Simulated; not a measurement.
Start of a relaxation of TaS2 on TaS2 on TaS2 (TaS2 trigonal-prismatic (1H); facing S atop S, which symmetry holds and which is mostly a maximum against sliding):

```
CELL_PARAMETERS angstrom
      3.31285     0.00000     0.00000
     -1.65642     2.86901     0.00000
      0.00000     0.00000    33.62000
ATOMIC_POSITIONS crystal
  S  0.66667 0.33333 0.26770
  Ta 0.33333 0.66667 0.31440
  S  0.66667 0.33333 0.36109
  S  0.66667 0.33333 0.45330
  Ta 0.33333 0.66667 0.50000
  S  0.66667 0.33333 0.54670
  S  0.66667 0.33333 0.63891
  Ta 0.33333 0.66667 0.68560
  S  0.66667 0.33333 0.73230
```

These are PBE+D3(BJ) (plane waves to 420 eV, PAW) values and carry that method's errors. No spin–orbit coupling; the runs are not spin-polarised. Its k-point mesh 15×15×1, Fermi–Dirac width 0.05 eV. A dipole correction is on.

Held fixed: the whole cell; free forces relaxed under 0.012 eV/Å.

What does it relax into, and how much energy is released?

The energy falls by 0.041 eV, and the end has space group P-6m2, which the start had and the run cannot lower; the largest move of an atom within the cell is 0.237 Å (S7).

```
CELL_PARAMETERS angstrom
      3.31285     0.00000     0.00000
     -1.65642     2.86901     0.00000
      0.00000     0.00000    33.62000
ATOMIC_POSITIONS crystal
  S  0.66667 0.33333 0.26092
  Ta 0.33333 0.66667 0.30767
  S  0.66667 0.33333 0.35403
  S  0.66667 0.33333 0.45350
  Ta 0.33333 0.66667 0.50000
  S  0.66667 0.33333 0.54650
  S  0.66667 0.33333 0.64597
  Ta 0.33333 0.66667 0.69233
  S  0.66667 0.33333 0.73908
```
